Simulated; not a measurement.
Consider ZnO in the wurtzite structure (space group P6_3mc, No. 186; a = 3.2795 Å, c = 5.2937 Å). Axes: x lies along a and z along c of the hexagonal cell.

All numbers come from PBE, PAW, 420 eV (without spin-orbit coupling).

Strains are applied to the cell and any free atomic positions relax.

One change was made to it. Results:

The energy rises by 2.3 meV/atom; the band gap drops by 0.026 eV, from 0.74 eV to 0.72 eV; the valence-band top at Γ (three highest levels, from the VBM) changes from 0.00, 0.00, -0.08 eV to 0.00, -0.02, -0.13 eV.

Question: What was done to the base?
A. tensor shear ε_xz = +1.00 %
B. tensor shear ε_xz = +2.00 %
C. tensor shear ε_xz = +0.33 %

Answer: B, tensor shear ε_xz = +2.00 %. For comparison, the energy relative to the base in the other runs: tensor shear ε_xz = +0.33 % gives +0.1 meV/atom; tensor shear ε_xz = +1.00 % gives +0.6 meV/atom.

Stability against distortions was not tested.
